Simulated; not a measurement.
Functionals compared on F on monolayer 1H WS2, one in a 3x3 cell, started at the site 'hollow S-S-S', in the program (plane waves, PAW). The structure was relaxed with PBE; the other rows are single points on it, each with its references at the same level. Cutoff 420 eV (500 eV for r2SCAN). The points keep PBE's geometry, so the relaxation of a polaron and the settling of charge on one site are left out.

Slab: 28 atoms; k 2x2x1, smearing 0.01 eV, dipole-corrected; 1 atoms held, the rest relaxed; held to the part of the start's symmetry that mesh and held atoms allow; spin-polarised, ending with about 1.0 μB a cell; orders that need a larger cell were not tried, no spin-orbit, no U, no dispersion correction. At the end it is bonded to S. In PBE it is, or lies within 0.03 eV of, the lowest of the starts that converged. These notes are the PBE run's. r2SCAN: The program's check for a lower electronic state was not made. Adsorption energies are against ½ F2(g). A negative adsorption energy means that the adsorbate is more stable on the surface than in its reference.

```tsv
functional	adsorption energy (eV)	magnetic moment of the cell (μB)	rough cost of the single point
PBE	-0.40	1.00	–
RPBE	(withheld)	1.00	about 2.9 core-minutes (a rough figure)
r2SCAN	-0.38	1.00	about 6 core-minutes (a rough figure)
```

**Question.** Some entries are withheld; supply them.

**Answer.** 
- RPBE, adsorption energy (eV): -0.28

The program is an electronic-structure code.
